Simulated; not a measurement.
Spacing of the highest filled and lowest empty level at the zone centre in eight small model glasses of hand-chosen composition and density, fast-quenched (anions pushed apart in CHGNet runs), each at its PBE geometry, by PBE and by r2SCAN (plane waves, PAW). The cells are the first eight to finish that balance their formal charges, show no moments and no lower geometry on charging where those were tested, and have a gap at both levels; defect levels can set the spacings.

```json
[
 {"cell": "Si24O51Lu2", "quench by": "CHGNet", "pressure (GPa)": "0.9", "levels at the gap": "localised at the filled edge", "PBE (eV)": "4.09", "experiment, tabulated (eV)": "-"},
 {"cell": "Hf18O41P2", "quench by": "CHGNet", "pressure (GPa)": "0.0", "levels at the gap": "localised at the filled edge", "PBE (eV)": "3.92", "experiment, tabulated (eV)": "-"},
 {"cell": "In24O39Y2", "quench by": "CHGNet", "pressure (GPa)": "0.1", "levels at the gap": "spread", "PBE (eV)": "0.63", "experiment, tabulated (eV)": "-"},
 {"cell": "Hf18O39B2", "quench by": "CHGNet", "pressure (GPa)": "1.4", "levels at the gap": "localised at the filled edge", "PBE (eV)": "3.87", "experiment, tabulated (eV)": "-"},
 {"cell": "Ti20O43Sc2", "quench by": "CHGNet", "pressure (GPa)": "0.6", "levels at the gap": "localised at the filled edge", "PBE (eV)": "2.71", "experiment, tabulated (eV)": "-"},
 {"cell": "Nb40O100", "quench by": "CHGNet", "pressure (GPa)": "0.7", "levels at the gap": "localised at the filled edge", "PBE (eV)": "2.65", "experiment, tabulated (eV)": "-"},
 {"cell": "Zr20O43Lu2", "quench by": "CHGNet", "pressure (GPa)": "-1.6", "levels at the gap": "spread", "PBE (eV)": "3.74", "experiment, tabulated (eV)": "-"},
 {"cell": "Ti20O43Lu2", "quench by": "CHGNet", "pressure (GPa)": "0.0", "levels at the gap": "localised at the empty edge", "PBE (eV)": "2.71", "experiment, tabulated (eV)": "-"}
]
```

Q: What does r2SCAN give, and how does it move these values against PBE?

A: Si24O51Lu2 4.69, Hf18O41P2 4.39, In24O39Y2 1.06, Hf18O39B2 4.36, Ti20O43Sc2 3.07, Nb40O100 3.02, Zr20O43Lu2 4.21, Ti20O43Lu2 3.06 eV. It raises them by +0.36 to +0.60 eV, +0.44 eV on average. A straight line through the eight gives r2SCAN = 1.04 × PBE +0.33 eV, with a scatter of 0.07 eV.
